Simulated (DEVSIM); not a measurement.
## abrupt InP n-p junction

System: abrupt InP n-p junction, at 350 K.

```
layer (left to right)  material  thickness (μm)  Nd (cm⁻³)  Na (cm⁻³)  τn (s)  τp (s)
---------------------  --------  --------------  ---------  ---------  ------  ------
1                           InP           0.200     1.9e16          -    4e-8    4e-8
2                           InP            4.00          -     1.9e15    4e-8    4e-8
```

Left contact: ohmic. Right contact: ohmic. Voltage is applied to the left contact. Recombination: SRH at mid-gap. Mobility is μmin + (μ − μmin)/(1 + (N/Nref)^α).

This is a model device: material constants are rounded textbook-type values typed into the input, and sizes, dopings and lifetimes were drawn at random. Values at 300 K; Nc and Nv go as T^1.5, mobilities as T to minus their exponent, the gap by Varshni's rule with the affinity fixed.

```
parameter              InP
----------------  --------
gap (eV)             1.344
affinity (eV)         4.38
permittivity          12.5
Nc (cm⁻³)           5.7e17
Nv (cm⁻³)           1.1e19
μn (cm²/Vs)           5200
μp (cm²/Vs)            170
μn,min                 400
μp,min                  10
Nref,n                3e17
Nref,p              4.9e17
αn                    0.47
αp                    0.62
T exponent of μn         2
T exponent of μp         2
Varshni α (eV/K)  0.000363
Varshni β (K)          162
```

Model (solved in DEVSIM): 1D drift-diffusion, Boltzmann statistics, complete ionisation; no tunnelling, impact ionisation, image-force lowering or self-heating.

| Item | Result |
|---|---|
| Potential step across the device at zero bias | 0.950 V |
| Largest field in the device at zero bias | 21000 V/cm |
| Dark forward voltage at 1 A/cm² | 0.744 V |
| Dark forward voltage at 100 A/cm² | 0.923 V |

Dark forward current:

(V (V), J (A/cm²)): (-0.05, -1.7e-8); (-0.10, -5.4e-8); (-0.15, -1.4e-7); (-0.20, -3.6e-7); (-0.25, -9.2e-7); (-0.30, -2.5e-6); (-0.35, -7.2e-6); (-0.40, -2.4e-5); (-0.45, -9.3e-5); (-0.50, -0.00041); (-0.55, -0.0019); (-0.60, -0.0094); (-0.65, -0.048); (-0.70, -0.24); (-0.75, -1.2); (-0.80, -5.8); (-0.85, -23); (-0.90, -68); (-0.95, -160); (-1.00, -300); (-1.05, -510); (-1.10, -770); (-1.15, -1100); (-1.20, -1500); (-1.25, -1900); (-1.30, -2400)
